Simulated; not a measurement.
# Response to strain in YN

Consider YN in the rock salt structure (space group Fm-3m, No. 225; a = 4.856 Å). Axes: x, y, z lie along the cube axes.

Strains are applied to the cell and any free atomic positions relax; under stress the whole cell relaxes.

All numbers come from PBEsol (PAW, scalar-relativistic without spin-orbit coupling).

Notes on the quantities. energy relative to the base: free energy F.

```tsv
case	energy relative to the base	pressure	band gap	shortest interatomic distance
base	0 meV/atom	0.0 GPa	0.08 eV	2.428 Å
isotropic strain −0.76 %	+4.1 meV/atom	4.1 GPa	zero	2.410 Å
isotropic strain +1.90 %	+23 meV/atom	-8.58 GPa	0.18 eV	2.474 Å
isotropic strain +2.20 %	+31 meV/atom	-9.74 GPa	0.19 eV	2.481 Å
isotropic strain +3.85 %	+90 meV/atom	-15.27 GPa	0.26 eV	2.522 Å
uniaxial strain ε_xx = +3.26 %	+14 meV/atom	-4.78 GPa	0.07 eV	2.428 Å
uniaxial strain ε_yy = −4.08 %	+31 meV/atom	8.5 GPa	zero	2.329 Å
tensor shear ε_yz = −2.96 %	+20 meV/atom	0.0 GPa	zero	2.428 Å
uniaxial stress, 2 GPa compression along z	…	–	zero	…
uniaxial stress, 5 GPa tension along z	+4.0 meV/atom	–	zero	2.420 Å
```

Complete the table.


- uniaxial stress, 2 GPa compression along z, energy relative to the base: +0.5 meV/atom
- uniaxial stress, 2 GPa compression along z, shortest interatomic distance: 2.413 Å

The mesh was chosen for an insulator and is coarse for the gapless case. Beyond what the load breaks, stability against distortions was not tested. The base started in Pnma and relaxed to Fm-3m at this level. The final runs are not spin-polarised. Gaps under 0.05 eV, about the width of the smearing, are given as zero. The zero or small gap of YN can change with the level of theory.
